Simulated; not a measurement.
We consider LiBH4 (P6₃mc, No. 186, 12 atoms in the cell; start mp-644223), described by HSE06 (PAW).

Settings: plane-wave cutoff 500 eV, 6×6×4 k mesh (along the axes of the cell as run), gaussian smearing 0.02 eV, scalar-relativistic PAW data made under PBE.

Cell (relaxed with r²SCAN):

```yaml
crystal:
  lattice:
    - [4.18545, 0.00000, 0.00000]
    - [-2.09272, 3.62470, 0.00000]
    - [0.00000, 0.00000, 7.22924]
  atoms:
    - { symbol: Li, position: [0.33333, 0.66667, 0.10839] }
    - { symbol: Li, position: [0.66667, 0.33333, 0.60839] }
    - { symbol: B, position: [0.33333, 0.66667, 0.53658] }
    - { symbol: B, position: [0.66667, 0.33333, 0.03658] }
    - { symbol: H, position: [0.33333, 0.66667, 0.36901] }
    - { symbol: H, position: [0.66667, 0.33333, 0.86901] }
    - { symbol: H, position: [0.17567, 0.35133, 0.59366] }
    - { symbol: H, position: [0.82433, 0.17567, 0.09366] }
    - { symbol: H, position: [0.64867, 0.82433, 0.59366] }
    - { symbol: H, position: [0.82433, 0.64867, 0.09366] }
    - { symbol: H, position: [0.17567, 0.82433, 0.59366] }
    - { symbol: H, position: [0.35133, 0.17567, 0.09366] }
```

Problem. Predict the band gap.

Solution. 
- band gap = 8.14 eV (on the SCF k mesh)

Note: cell and atoms aren't relaxed at this level (largest force component 0.04 eV/Å, pressure 0.2 GPa).

Static lattice: no zero-point or thermal effects.

A start named mp-… is a Materials Project structure, which need not be a measured phase.
